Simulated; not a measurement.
A structure of (CdS)10/(CdSe)6 wurtzite (0001) superlattice on CdS off equilibrium:

```yaml
crystal:
  lattice:
    - [4.19629, 0.00000, 0.00000]
    - [-2.09815, 3.63410, 0.00000]
    - [0.00000, 0.00000, 56.20501]
  atoms:
    - { symbol: Cd, position: [0.33333, 0.66667, 0.00000] }
    - { symbol: S, position: [0.33333, 0.66667, 0.04569] }
    - { symbol: Cd, position: [0.66667, 0.33333, 0.06075] }
    - { symbol: S, position: [0.66667, 0.33333, 0.10644] }
    - { symbol: Cd, position: [0.33333, 0.66667, 0.12150] }
    - { symbol: S, position: [0.33333, 0.66667, 0.16719] }
    - { symbol: Cd, position: [0.66667, 0.33333, 0.18225] }
    - { symbol: S, position: [0.66667, 0.33333, 0.22794] }
    - { symbol: Cd, position: [0.33333, 0.66667, 0.24301] }
    - { symbol: S, position: [0.33333, 0.66667, 0.28869] }
    - { symbol: Cd, position: [0.66667, 0.33333, 0.30376] }
    - { symbol: S, position: [0.66667, 0.33333, 0.34944] }
    - { symbol: Cd, position: [0.33333, 0.66667, 0.36451] }
    - { symbol: S, position: [0.33333, 0.66667, 0.41019] }
    - { symbol: Cd, position: [0.66667, 0.33333, 0.42526] }
    - { symbol: S, position: [0.66667, 0.33333, 0.47094] }
    - { symbol: Cd, position: [0.33333, 0.66667, 0.48601] }
    - { symbol: S, position: [0.33333, 0.66667, 0.53170] }
    - { symbol: Cd, position: [0.66667, 0.33333, 0.54676] }
    - { symbol: S, position: [0.66667, 0.33333, 0.59245] }
    - { symbol: Cd, position: [0.33333, 0.66667, 0.60751] }
    - { symbol: Se, position: [0.33333, 0.66667, 0.65670] }
    - { symbol: Cd, position: [0.66667, 0.33333, 0.67293] }
    - { symbol: Se, position: [0.66667, 0.33333, 0.72212] }
    - { symbol: Cd, position: [0.33333, 0.66667, 0.73834] }
    - { symbol: Se, position: [0.33333, 0.66667, 0.78753] }
    - { symbol: Cd, position: [0.66667, 0.33333, 0.80376] }
    - { symbol: Se, position: [0.66667, 0.33333, 0.85295] }
    - { symbol: Cd, position: [0.33333, 0.66667, 0.86917] }
    - { symbol: Se, position: [0.33333, 0.66667, 0.91836] }
    - { symbol: Cd, position: [0.66667, 0.33333, 0.93459] }
    - { symbol: Se, position: [0.66667, 0.33333, 0.98378] }
```

Calculation: PBE (plane waves to 420 eV, PAW). Spin–orbit coupling is left out. Its k-point mesh 9×9×1, Fermi–Dirac width 0.01 eV.

### Question
What forces act on the atoms (eV/Å, in the order given), and what is the pressure?

### Answer
```tsv
atom	Fx	Fy	Fz
Cd1	0.000	0.000	0.309
S2	0.000	0.000	0.117
Cd3	0.000	0.000	-0.079
S4	0.000	0.000	0.091
Cd5	0.000	0.000	-0.091
S6	0.000	0.000	0.091
Cd7	0.000	0.000	-0.091
S8	0.000	0.000	0.091
Cd9	0.000	0.000	-0.091
S10	0.000	0.000	0.091
Cd11	0.000	0.000	-0.091
S12	0.000	0.000	0.091
Cd13	0.000	0.000	-0.092
S14	0.000	0.000	0.092
Cd15	0.000	0.000	-0.093
S16	0.000	0.000	0.094
Cd17	0.000	0.000	-0.095
S18	0.000	0.000	0.095
Cd19	0.000	0.000	-0.100
S20	0.000	0.000	0.137
Cd21	0.000	0.000	0.193
Se22	0.000	0.000	-0.611
Cd23	0.000	0.000	0.583
Se24	0.000	0.000	-0.591
Cd25	0.000	0.000	0.590
Se26	0.000	0.000	-0.589
Cd27	0.000	0.000	0.589
Se28	0.000	0.000	-0.589
Cd29	0.000	0.000	0.590
Se30	0.000	0.000	-0.591
Cd31	0.000	0.000	0.598
Se32	0.000	0.000	-0.649
```

Pressure: 1.37 GPa.
